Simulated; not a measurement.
N on the 1x1 (111) surface of fcc Pd, one in a 2x2 cell, energies for each (26.9 Å²). Energies are against ½ N2(g), without zero-point or thermal terms; each row is named by its start.

Method: PBE (plane waves to 420 eV, PAW).

Slab: 17 atoms, 6.8 Å thick at the start under the adsorbate (thin: gaps and levels are the slab's own); k 6x6x1, smearing 0.1 eV, dipole-corrected; 8 atoms held, the rest relaxed; each run with such symmetry as its start has; spin where the adsorbate may keep a moment, no spin-orbit, no U, no dispersion correction.

A negative adsorption energy means that the adsorbate is more stable on the surface than in its reference. Heights count from the host atoms within 0.3 Å of the top one.

```csv
starting site,E_ads (eV),height (Å),nearest host atom (Å),bonded to,Δ work function (eV),lateral drift (Å),moment (μB)
top Pd,2.92,1.78,Pd 1.75,Pd,0.82,0.0,1.2
hollow Pd-Pd-Pd over Pd at depth 2.3 Å,0.51,1.02,Pd 1.90,3 Pd,0.26,0.0,–
hollow Pd-Pd-Pd over Pd at depth 4.5 Å,0.40,1.01,Pd 1.90,3 Pd,0.30,0.0,–
bridge Pd-Pd (span 2.8 Å),0.40,1.01,Pd 1.90,3 Pd,0.30,0.8,–
```
